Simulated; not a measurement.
Results of r²SCAN (PAW) for La₂O₃ (P-3m1, No. 164, 15 atoms in the cell, which holds three 5-atom primitive cells; start mp-557691).

Run with plane-wave cutoff 560 eV, 10×10×4 k mesh (along the axes of the cell as run), Fermi–Dirac smearing 0.01 eV, scalar-relativistic PAW data made under PBE.

Cell (relaxed at this level):

```
La2O3
1.0
    7.00754    -1.96757    -0.18869
    7.00754     1.96757    -0.18869
   -1.79834     0.00000     8.98613
La O
6 9
Direct
  0.30685   0.30685   0.85983
  0.69315   0.69315   0.14017
  0.64018   0.64018   0.52647
  0.35982   0.35982   0.47353
  0.02649   0.02649   0.80684
  0.97351   0.97351   0.19316
  0.15983   0.15983   0.67350
  0.84017   0.84017   0.32650
  0.16664   0.16664   0.33331
  0.83336   0.83336   0.66669
  0.50686   0.50686   0.65980
  0.49314   0.49314   0.34020
  0.17352   0.17352   0.99314
  0.82648   0.82648   0.00686
  0.50000   0.50000   0.00000
```

Q: Predict the band gap and direct gap at Γ.

A: 
* **band gap**: 4.24 eV (on the SCF k mesh)
* **direct gap at Γ**: 4.74 eV (at Γ of this tripled cell, onto which other k-points of the primitive cell fold, so it need not be the primitive cell's direct gap at Γ)

Note: the relaxation could not lower the start's symmetry, so the cell can be a saddle point above a distorted one.

Spin–orbit coupling is not included.

Cost on a shared machine: roughly 90 core-minutes.

A start named mp-… is a Materials Project structure, which need not be a measured phase.
